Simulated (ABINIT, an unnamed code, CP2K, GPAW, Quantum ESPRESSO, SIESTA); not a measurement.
**Ta2N (P-3m1, 3 atoms in the cell) computed with different codes at matched settings**

Self-consistent single point.

```xyz
3
Lattice="3.1129 0.0000 0.0000 -1.5564 2.6958 0.0000 0.0000 0.0000 4.8698" Properties=species:S:1:pos:R:3 pbc="T T T"
Ta     1.5564     0.8986     3.6294
Ta     0.0000     1.7972     1.2404
N      0.0000     0.0000     0.0000
```

Shared settings, as the unnamed code writes them: kpoints.mp_grid.grid = 10 10 6; scf.occupations.method = fermi_dirac; scf.occupations.width = 0.136 eV. Potentials and cutoffs stand in the table.

```tsv
code	model	pressure (GPa)	largest force (eV/Å)	cutoff
Quantum ESPRESSO	PBEsol, GBRV 1.5 ultrasoft (PBESOL) pseudopotentials	-10.59	0.272	40 Ry
CP2K	PBEsol, GPW, DZVP-MOLOPT-SR-GTH basis, GTH-PBE potentials (GTH_POTENTIALS)	-10.01	0.365	grid 500 Ry
GPAW	PBEsol, GPAW PAW datasets PBEsol (made by gpaw-setup)	–	0.257	950 eV
SIESTA	GGA PBEsol, numerical atomic orbitals DZP, PseudoDojo PBEsol standard norm-conserving potentials (rewritten from UPF to PSML)	-9.32	0.210	grid 300 Ry
unnamed code	PBEsol, PAW files made with PBE	-9.15	0.300	default
ABINIT	PBEsol, norm-conserving pseudopotentials (PseudoDojo nc-sr-04 PBEsol standard)	-9.02	0.295	42 Ha
```

A dash marks a value that a program does not give, or that is left out as unsure.

On the unnamed code's run: spin-orbit coupling is off. Spin polarisation is off; with an odd number of electrons in the cell that forces a metal, and a magnetic state may lie lower.

The spread over the programs that give each value: pressure within 1.57 GPa; largest force within 0.155 eV/Å (sizes only: SIESTA's forces point the opposite way to those of the plane-wave programs).

CP2K and SIESTA use small atom-centred bases, whose incompleteness enters pressures, forces and empty levels differently from a plane-wave cutoff. The unnamed code's pressure is given at a fixed set of plane waves, as the other plane-wave codes print theirs; with its correction for the finite basis it is -8.97 GPa. The pressure of GPAW is left out: its cutoff lies under the one at which its stress was checked. In the pressure, Quantum ESPRESSO (by 1.43) lies more than 1 GPa from the median of the plane-wave programs. In the force vectors, CP2K (by 0.082) and SIESTA (by 0.494) lie more than 0.08 eV/Å from the median of the plane-wave programs.

The starting cell comes from a database of computed structures (which also holds hypothetical and non-ambient phases and stackings), without a prior relaxation at this level.

Left out of this page: Elk and FLEUR (not drawn, or without a comparable value).

Keys are those of the unnamed code.
